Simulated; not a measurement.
Start from MgO (space group P4_2/mnm, No. 136; a = 5.5651 Å, c = 3.2925 Å; a hypothetical phase, not in the database extracts checked).

(Cell as relaxed with PBE.)

Levels (PAW): PBE (420 eV, spin-orbit coupling left out); PBEsol (420 eV, without spin-orbit coupling).

Each level relaxes its own structure.

```
quantity                                        PBE  PBEsol
-------------------  ------------------------------  ------
volume per atom                            12.75 Å³     ___
lattice parameter a                         5.565 Å     ___
lattice parameter c                         3.292 Å     ___
band gap                                    3.38 eV     ___
gap character            indirect, M–Γ (near Γ) → Γ     ___
```

Task: Given the PBE results, estimate those of PBEsol.

Result: 
- volume per atom, PBEsol: 12.43 Å³
- lattice parameter a, PBEsol: 5.510 Å
- lattice parameter c, PBEsol: 3.276 Å
- band gap, PBEsol: 3.36 eV
- gap character, PBEsol: indirect, M–Γ (near Γ) → Γ

PBE's volume per atom lies 0.312 Å³ above PBEsol's (2.5 %); PBE's lattice parameter a lies 0.055 Å above PBEsol's (1.0 %); PBE's lattice parameter c lies 0.016 Å above PBEsol's (0.5 %); PBE's band gap lies 0.02 eV above PBEsol's; the two agree on the gap character. Neither level is exact; PBEsol is the comparison here, not a measurement.

Stability against distortions was not tested.
